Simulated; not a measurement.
A structure of germanene on germanene (facing atoms over hollows or bridges; germanene a predicted or substrate-bound sheet, here free) off equilibrium:

```
CELL_PARAMETERS angstrom
      4.02076     0.00000     0.00000
     -2.01038     3.48208     0.00000
      0.00000     0.00000    22.91000
ATOMIC_POSITIONS crystal
  Ge 0.33333 0.66667 0.39284
  Ge 0.66667 0.33333 0.42252
  Ge 0.66667 0.83333 0.57748
  Ge 0.00000 0.50000 0.60716
```

The numbers are results of PBE+D3(BJ) (plane waves to 420 eV, PAW), not measurements. No spin–orbit coupling. Its k-point mesh 12×12×1, Fermi–Dirac width 0.05 eV. A dipole correction is on.

Q: What forces act on the atoms (eV/Å, in the order given)?

A: 
| atom | Fx | Fy | Fz |
|---|---|---|---|
| Ge1 | -0.021 | -0.012 | -0.034 |
| Ge2 | -0.005 | -0.003 | 0.178 |
| Ge3 | 0.005 | 0.003 | -0.178 |
| Ge4 | 0.021 | 0.012 | 0.034 |
